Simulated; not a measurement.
Take CaS in the rock salt structure (space group Fm-3m, No. 225; a = 5.712 Å) as the base. Axes: x, y, z lie along the cube axes.

Calculations: Kohn–Sham DFT with the PBE functional, run with PAW and 420 eV plane waves, without spin-orbit coupling.

Strains are applied to the cell and any free atomic positions relax; under biaxial strain the out-of-plane vector relaxes too.

One change was made to it. Results:

The smallest direct gap falls by 0.11 eV, from 3.18 eV to 3.07 eV; the shortest interatomic distance drops by 0.108 bohr to 5.289 bohr; the band gap drops by 0.086 eV, from 2.38 eV to 2.30 eV.

**Question.** Name the change that was made.
A. biaxial strain +2.50 %, plane normal [001], relaxed out of plane
B. biaxial strain −2.00 %, plane normal [001], relaxed out of plane
C. biaxial strain −2.50 %, plane normal [001], relaxed out of plane
D. biaxial strain +0.50 %, plane normal [001], relaxed out of plane

**Answer.** B, biaxial strain −2.00 %, plane normal [001], relaxed out of plane. For comparison, the shortest interatomic distance in the other runs: biaxial strain +2.50 %, plane normal [001], relaxed out of plane gives 5.347 bohr; biaxial strain −2.50 %, plane normal [001], relaxed out of plane gives 5.262 bohr; biaxial strain +0.50 %, plane normal [001], relaxed out of plane gives 5.387 bohr.

Whether these cells are dynamically stable was not tested.
